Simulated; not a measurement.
The slab is Si(100) 2x1 dimer surface, one row of 4 dimers, 5 layers, bottom layer H-capped and fixed, every top atom capped by H; cell 7.7 x 15.3 Å; one H replaced by OH; about 7 Å from the lowest Si to the topmost adsorbed O or Cl, 24 atoms held; the lower dihydride is canted and the layers over it are shifted sideways by a few tenths of an Å, alike in all states. All values below come from PBE-D3(BJ) (plane waves to 420 eV, PAW). k mesh 2 x 1 x 1. The slab states were run without spin polarisation. Slab thickness, cell and mesh are as stated and are not converged limits. All energies are electronic energies at 0 K, without vibrations. Relaxed states are local minima reached from one prepared geometry each.

End state of this step: HCl replaces a surface OH group, which leaves as water. Atoms near the product:

```
atom    x (Å)   y (Å)  z (Å)
------  -----  ------  -----
Si(32)  9.312   8.305  7.597
Si(33)  9.357  12.161  7.595
Si(34)  4.039   8.290  7.544
Si(35)  4.080  12.157  7.618
Si(36)  8.708  10.235  6.414
Si(38)  4.701  10.242  6.405
Si(42)  6.708  10.209  5.144
H(60)   8.858   8.251  9.026
H(61)   8.868  12.199  9.017
H(62)   4.572  12.173  9.031
O(63)   6.790  10.455  8.866
H(64)   7.442  10.766  9.514
Cl(a0)  4.714   8.133  9.558
H(a1)   6.292   9.742  9.312
```

### Question
What energy does it take to move H2O into the gas, one a cell, with the surface relaxed behind it, and what is its closest contact to the surface before it leaves?

### Answer
0.27 eV. Its closest contact to the surface is H(64) to H(61) at 2.08 Å.
